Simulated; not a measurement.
F on the C site in 4H silicon carbide, relaxed from 2 sites or starts (the C(h) site; the C(k) site); at each charge the lowest end counts, which is on the C(h) site for +3 and 0 and on the C(k) site for +2 and +1. For the neutral defect the two sites are practically equal in energy, so that their order isn't settled; on the C(k) site the last electron sits in the conduction band, not on the defect, so that this end is really the +1 defect with a band electron.

These are PBE, PAW (plane waves to 420 eV) values and carry that method's errors. Details: 96-site cell; 2×2×2 shifted k-points; host gap 2.23 eV; charged states image-corrected; corrections pass 1 eV, so highly charged states may be off by several tenths; flagged in the runs: for some of the defects a doubtful potential alignment, a host whose relaxation on this sampling wasn't shown to rest, a strain field that reaches the edge of the cell.

| charge | neighbours at the lowest end (Å) | corrected energy + q E_VBM, against the first (eV) |
|---|---|---|
| +3 | Si 1.96, Si 2.26, Si 2.30, Si 2.31 | 0.00 |
| +2 | Si 1.82, Si 2.28, Si 2.33, Si 2.34, C 2.84, C 2.84, C 2.87 | 0.60 |
| +1 | Si 1.81, Si 1.82, Si 2.56, Si 2.56 | 1.20 |
| 0 | Si 1.68, Si 2.24, Si 2.46, Si 2.46, C 2.61, C 2.62, C 2.62 | 3.48 |

Charges from +3 to −1 were run. The lines E(q) + q E_F give the stable charge, which changes above the valence-band maximum at (+3/+2) at 0.60 eV; (+2/+1) at 0.60 eV. The range of +2 is thus almost nil, far below the error of the corrections. The first of these levels compares F on different sites. With F kept on one site, the levels are (+3/+2) at 0.64 eV, (+2/+1) at 0.75 eV and (+1/0) at 2.09 eV on C(h), and (+3/+2) at 0.51 eV and (+2/+1) at 0.60 eV on C(k).
